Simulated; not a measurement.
For CsCl-type TlI (high-temperature phase), rVV10 (PAW) gives:

| Quantity | Result |
|---|---|
| equilibrium lattice constant a | 4.229 Å |
| enthalpy of formation | -0.636 eV/atom |

### Question
What does PBE0 (plane waves, PAW) give for the same quantities?

### Answer

- lattice constant a: 4.263 Å (rises by 0.8 %)
- formation enthalpy: -0.718 eV/atom (moves by -0.082 eV/atom)

Changes are worked out from the printed values.

Unless a cell is named, each level is at its own relaxed cell (rVV10 37.81, PBE0 38.73 Å³/atom).

Levels without +SOC leave out spin–orbit coupling, which shifts energies and cells of such heavy elements.

The program's density-functional and Hartree–Fock values are scalar-relativistic unless marked +SOC, with PAW data made under PBE.
